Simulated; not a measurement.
How far PBE and PBEsol part for hypothetical P6_422 SiC, holes 1.0×10^22 cm⁻³

Consider SiC (space group P6_422, No. 181; a = 3.0850 Å, c = 7.0617 Å; a hypothetical phase, not in the database extracts checked).

(Cell as relaxed with PBE.)

Levels (PAW): PBE (420 eV, spin-orbit coupling left out); PBEsol (420 eV, no spin-orbit coupling).

Each level relaxes its own structure.

```
base                     PBE   PBEsol
-------------------  -------  -------
volume per atom      9.70 Å³  9.54 Å³
lattice parameter a  3.085 Å  3.066 Å
band gap             0.87 eV  0.77 eV
```

Perturbation: holes 1.0×10^22 cm⁻³, on a uniform background at fixed cell.

```json
[
 {"quantity": "Fermi level relative to the doped band's edge (positive inside the band; to 0.05 eV)", "PBE": "+0.80 eV", "PBEsol": "+0.85 eV"},
 {"quantity": "shift of the gap caused by the change", "PBE": "+0.17 eV", "PBEsol": "+0.17 eV"},
 {"quantity": "gap between the host's bands", "PBE": "1.03 eV", "PBEsol": "0.93 eV"},
 {"quantity": "gap character", "PBE": "indirect, Γ → M", "PBEsol": "indirect, Γ → M"}
]
```

The Fermi level's depth in the valence band differs by only one rounding step (0.05 eV), too little to tell the two apart; PBE's gap between the host's bands lies 0.10 eV above PBEsol's; the two agree on the shift of the gap caused by the change and gap character. Neither level is exact; PBEsol is the comparison here, not a measurement.

Charged cell with a jellium background: band edges are those of the host's band count, energies are not comparable with the neutral cell, and many-body gap narrowing is missing. Stability against distortions was not tested. The base started in P3_121 and relaxed to P6_422 at this level.
